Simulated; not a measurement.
Start from K in the bcc (W type) structure (space group Im-3m, No. 229; a = 5.288 Å; relaxed with 0.1 eV smearing).

The values are results of PBE/PAW, no spin-orbit coupling, not measurements.

Strains are applied to the cell and any free atomic positions relax.

One change was made to it. Results:

The energy rises by 0.8 meV/atom; the pressure rises from 0.00 GPa to 0.11 GPa (compression positive).

Problem. What was done to the base?
A) isotropic strain −2.00 %
B) isotropic strain −1.00 %
C) isotropic strain +2.00 %
D) isotropic strain +3.00 %

Solution. B, isotropic strain −1.00 %. For comparison, the energy relative to the base in the other runs: isotropic strain +2.00 % gives +2.8 meV/atom; isotropic strain −2.00 % gives +3.1 meV/atom; isotropic strain +3.00 % gives +6.1 meV/atom.

Whether these cells are dynamically stable was not tested.
